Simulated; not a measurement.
Surface: MgO(100), 3x3 primitive surface cells, 3 layers, lowest layer fixed; cell 8.9 x 8.9 Å; about 4 Å thick over the host's atoms, 18 atoms held. Computed with PBE-D3(BJ) (plane waves to 420 eV, PAW). k mesh 1 x 1 x 1. The slab states were run without spin polarisation. Slab thickness, cell and mesh are as stated and are not converged limits. All energies are electronic energies at 0 K, without vibrations. Each state was relaxed from one prepared geometry.

One PH3 a cell is brought to MgO(100). Relaxed result near the molecule:

| atom | x (Å) | y (Å) | z (Å) |
|---|---|---|---|
| O(1) | 1.483 | 1.469 | 5.290 |
| Mg(24) | 2.989 | 2.977 | 5.286 |
| P(a0) | 2.422 | 2.406 | 8.005 |
| H(a1) | 2.525 | 1.008 | 8.266 |
| H(a2) | 2.786 | 2.779 | 9.343 |
| H(a3) | 1.022 | 2.455 | 8.270 |

Question: What is the adsorption energy against the free PH3 and the slab before, and how much of it is dispersion?

Answer: -0.42 eV (negative: bound); the D3 term gives -0.33 eV of it. Bonds to the surface: Mg(24)-P(a0) 2.84 Å.
